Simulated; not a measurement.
## MgSe: response to strain

The reference is MgSe in the rock salt structure (space group Fm-3m, No. 225; a = 5.450 Å). Axes: x, y, z lie along the cube axes.

Strains are applied to the cell and any free atomic positions relax.

Method: PBEsol (plane waves to 420 eV, PAW, scalar-relativistic without spin-orbit coupling).

Notes on the quantities. pressure: mean of the normal stresses, compression positive; energy relative to the base: free energy F.

```csv
variant,band gap,pressure,smallest direct gap,energy relative to the base,volume per atom
base,1.78 eV,0.0 kbar,2.50 eV,0 meV/atom,20.23 Å³
tensor shear ε_xy = +0.57 %,1.72 eV,0.1 kbar,2.45 eV,+0.4 meV/atom,20.23 Å³
tensor shear ε_xy = +1.71 %,1.57 eV,0.2 kbar,2.32 eV,+3.2 meV/atom,20.22 Å³
tensor shear ε_xy = +2.00 %,1.53 eV,0.3 kbar,2.28 eV,+4.4 meV/atom,20.22 Å³
tensor shear ε_xy = +0.86 %,1.68 eV,0.1 kbar,2.42 eV,+0.8 meV/atom,20.23 Å³
tensor shear ε_xy = +0.29 %,1.75 eV,0.0 kbar,2.48 eV,+0.1 meV/atom,20.23 Å³
tensor shear ε_xy = +1.14 %,1.65 eV,0.1 kbar,2.39 eV,+1.4 meV/atom,20.23 Å³
tensor shear ε_xy = +1.43 %,1.61 eV,0.2 kbar,2.35 eV,+2.2 meV/atom,20.23 Å³
```

Whether these cells are dynamically stable was not tested.

The program is an electronic-structure code.
